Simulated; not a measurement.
# Mg2Ge, response to strain

Take Mg2Ge in the anti-fluorite structure (space group Fm-3m, No. 225; a = 6.421 Å) as the base. Axes: x, y, z lie along the cube axes.

Strains are applied to the cell and any free atomic positions relax; under biaxial strain the out-of-plane vector relaxes too.

All numbers come from PBE, PAW, 420 eV (without spin-orbit coupling).

```tsv
biaxial strain, plane normal [111], relaxed out of plane (%)	out-of-plane strain (%)
0	0.00
0.42	-0.18
0.83	-0.36
1.25	?
1.67	-0.70
2.08	-0.86
```

**Question.** Fit ε⊥ = −νε + γε² (strains in %) to the rows shown and predict the withheld row.

**Answer.** Least squares on the printed values gives ν = 0.44 (the biaxial Poisson response) and γ = 0.014 (largest residual 0.00 %); this predicts -0.53 %, and the run gives -0.52 %, in agreement.

Stability against distortions was not tested.
